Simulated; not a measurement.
Start of a relaxation of PtS2 on MoTe2 (MoTe2 trigonal-prismatic (1H); PtS2 octahedral (1T); layers strained to one cell):

```
CELL_PARAMETERS angstrom
      3.50361     0.00000     0.00000
     -1.75181     3.03422     0.00000
      0.00000     0.00000    27.18000
ATOMIC_POSITIONS crystal
  Te 0.66667 0.33333 0.33113
  Mo 0.33333 0.66667 0.39772
  Te 0.66667 0.33333 0.46431
  S  0.66667 0.33333 0.57837
  Pt 0.00000 0.00000 0.62362
  S  0.33333 0.66667 0.66887
```

Computed with PBE+D3(BJ) (plane waves to 420 eV, PAW). No spin–orbit coupling; the runs are not spin-polarised. Its k-point mesh 9×9×1, Fermi–Dirac width 0.01 eV. A dipole correction is on.

Held fixed: the whole cell; free forces relaxed under 0.012 eV/Å.

Q: What does it relax into, and how much energy is released?

A: The energy falls by 0.173 eV, and the end has space group P3m1, which the start had and the run cannot lower; the largest move of an atom within the cell is 0.347 Å (S6).

```
CELL_PARAMETERS angstrom
      3.50361     0.00000     0.00000
     -1.75181     3.03422     0.00000
      0.00000     0.00000    27.18000
ATOMIC_POSITIONS crystal
  Te 0.66667 0.33333 0.31934
  Mo 0.33333 0.66667 0.38616
  Te 0.66667 0.33333 0.45301
  S  0.66667 0.33333 0.58874
  Pt 0.00000 0.00000 0.63514
  S  0.33333 0.66667 0.68163
```
